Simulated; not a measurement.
Functionals compared on the (111) surface of TaAs in its 1x1 cell (cut with top plane As + Ta, bottom plane As + Ta), outermost plane spacing 0.20 Å in the ideal cut, in the program (plane waves, PAW). The structure was relaxed with PBE; the other rows are single points on it. Cutoff 420 eV (500 eV for r2SCAN).

Set-up: 36 atoms, As18Ta18, 10.4 Å thick at the start (thin: gaps and levels are the slab's own); mesh 8x4x1; 0.1 eV smearing; dipole correction on; all atoms relaxed; no symmetry held; no spin, no spin-orbit, no U. These notes are the PBE run's.

| functional | work function of the top face (eV) | rough cost of the single point |
|---|---|---|
| PBE | 4.35 | – |
| LDA | 4.64 | roughly 17 core-minutes |
| PBEsol | (withheld) | very roughly 18 core-minutes |
| RPBE | 4.21 | very roughly 25 core-minutes |
| r2SCAN | 4.38 | about 50 core-minutes (a rough figure) |

Problem. Some entries are withheld; supply them.

Solution. 
- PBEsol, work function of the top face (eV): 4.44

The program is a quantum-chemistry and plane-wave code.
